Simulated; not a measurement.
Start of a relaxation of (GaAs)4/(MgS)4 wurtzite (10-10) superlattice on GaAs (GaAs and MgS held in this type, which need not be the stable form):

```
CELL_PARAMETERS angstrom
      4.05029     0.00000     0.00000
      0.00000     6.67414     0.00000
      0.00000     0.00000    27.82953
ATOMIC_POSITIONS crystal
  Ga 0.00000 0.00000 0.00000
  As 0.00000 0.37600 0.00000
  Ga 0.50000 0.50000 0.04200
  As 0.50000 0.87600 0.04200
  Ga 0.50000 0.00000 0.12599
  As 0.50000 0.37600 0.12599
  Ga 0.00000 0.50000 0.16799
  As 0.00000 0.87600 0.16799
  Ga 0.00000 0.00000 0.25199
  As 0.00000 0.37600 0.25199
  Ga 0.50000 0.50000 0.29399
  As 0.50000 0.87600 0.29399
  Ga 0.50000 0.00000 0.37798
  As 0.50000 0.37600 0.37798
  Ga 0.00000 0.50000 0.41998
  As 0.00000 0.87600 0.41998
  Mg 0.00000 0.00000 0.50331
  S  0.00000 0.37600 0.50331
  Mg 0.50000 0.50000 0.54465
  S  0.50000 0.87600 0.54465
  Mg 0.50000 0.00000 0.62732
  S  0.50000 0.37600 0.62732
  Mg 0.00000 0.50000 0.66865
  S  0.00000 0.87600 0.66865
  Mg 0.00000 0.00000 0.75133
  S  0.00000 0.37600 0.75133
  Mg 0.50000 0.50000 0.79266
  S  0.50000 0.87600 0.79266
  Mg 0.50000 0.00000 0.87533
  S  0.50000 0.37600 0.87533
  Mg 0.00000 0.50000 0.91667
  S  0.00000 0.87600 0.91667
```

Method: PBE (plane waves to 420 eV, PAW). Spin–orbit coupling is left out. Its k-point mesh 8×5×1, Fermi–Dirac width 0.01 eV.

Held fixed: cell quantities a, b, angles; free forces relaxed under 0.02 eV/Å.

What does it relax into, and how much energy is released?

The energy falls by 0.247 eV, and the end has space group Pmc2_1, which the start had and the run cannot lower.

```
CELL_PARAMETERS angstrom
      4.05029     0.00000     0.00000
      0.00000     6.67414     0.00000
      0.00000     0.00000    27.97157
ATOMIC_POSITIONS crystal
  Ga 0.00000 0.99531 0.00281
  As 0.00000 0.36383 0.00125
  Ga 0.50000 0.47569 0.04430
  As 0.50000 0.85286 0.04131
  Ga 0.50000 0.98265 0.12518
  As 0.50000 0.35628 0.12805
  Ga 0.00000 0.48199 0.16947
  As 0.00000 0.85601 0.16690
  Ga 0.00000 0.98199 0.25051
  As 0.00000 0.35601 0.25308
  Ga 0.50000 0.48265 0.29480
  As 0.50000 0.85628 0.29193
  Ga 0.50000 0.97569 0.37568
  As 0.50000 0.35286 0.37867
  Ga 0.00000 0.49531 0.41717
  As 0.00000 0.86383 0.41873
  Mg 0.00000 0.01428 0.50487
  S  0.00000 0.39037 0.50062
  Mg 0.50000 0.52079 0.54208
  S  0.50000 0.89265 0.54647
  Mg 0.50000 0.01916 0.62888
  S  0.50000 0.39374 0.62547
  Mg 0.00000 0.51902 0.66706
  S  0.00000 0.89335 0.66990
  Mg 0.00000 0.01902 0.75292
  S  0.00000 0.39335 0.75008
  Mg 0.50000 0.51916 0.79110
  S  0.50000 0.89374 0.79451
  Mg 0.50000 0.02079 0.87790
  S  0.50000 0.39265 0.87351
  Mg 0.00000 0.51428 0.91511
  S  0.00000 0.89037 0.91936
```
